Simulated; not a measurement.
**H on the 1x1 (001) surface of tetragonal MoSi2 (cut with top plane Si), one in a 1x1 cell, started at the site 'top Si'**

Host crystal: tetragonal MoSi2, a metal or without a clear band gap (PBE).

These are PBE (plane waves to 420 eV, PAW) values and carry that method's errors.

Model: 7-atom slab, 6.3 Å thick at the start under the adsorbate (thin: gaps and levels are the slab's own), 10x10x1 mesh, Fermi-Dirac 0.1 eV, dipole correction, 3 atoms held, the rest relaxed; held to the start's symmetry, so lower structures may exist; no spin, no spin-orbit, no U, no dispersion correction. At the end it is bonded to Si. In PBE it is, or lies within 0.03 eV of, the lowest of the starts that converged.

| Property | Value |
|---|---|
| adsorption energy against ½ H2(g) | -0.50 eV |
| work function of the top face | 4.86 eV |
| change of the work function | 0.42 eV |
| change of the step from the bottom to the top vacuum level, against the clean slab | 0.48 eV |
| energy released by relaxation | 0.095 eV |
| height of the binding atom over the mean of the host atoms within 0.3 Å of the top one | 150.3 pm |
| nearest host atoms of the binding atom | Si at 1.50 Å, Mo at 3.65 Å, Si at 4.13 Å |
| largest move of a host atom | 0.13 Å |
| cost | around 28 core-seconds (rough) |

A negative adsorption energy means that the adsorbate is more stable on the surface than in its reference.
